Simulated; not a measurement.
HF on the (0001) surface of alpha quartz (every outer O closed by H; a constructed slab, bottom: O), one in a cell of 22 Å², energies for each. Energies are against HF(g), without zero-point or thermal terms; each row is named by its start (#2, #3: further inequivalent places of a kind).

Host crystal: alpha quartz, with a band gap (PBE, scalar-relativistic without spin-orbit coupling).

These are PBE with D3(BJ) dispersion (plane waves to 420 eV, PAW) values and carry that method's errors.

Set-up: 23 atoms, 9.4 Å thick at the start with caps and adatoms under the adsorbate (thin: gaps and levels are the slab's own); mesh 5x5x1; 0.01 eV smearing; dipole correction on; 10 atoms held, the rest relaxed; each run with such symmetry as its start has; no spin, no spin-orbit, no U.

A negative adsorption energy means that the adsorbate is more stable on the surface than in its reference. Starts that drift may end in the same place. Heights count from the host atoms within 0.3 Å of the top one.

| starting site | E_ads (eV) | height (Å) | nearest host atom (Å) | bonded to | change of the vacuum step (eV) | lateral drift (Å) |
|---|---|---|---|---|---|---|
| top H | -0.66 | 1.02 | H 1.55 | none within bonding distance | 1.13 | 0.8 |
| top O | -0.46 | 1.26 | H 1.59 | none within bonding distance | 0.97 | 1.3 |
| top H #2 | -0.46 | 1.26 | H 1.59 | none within bonding distance | 0.97 | 0.5 |
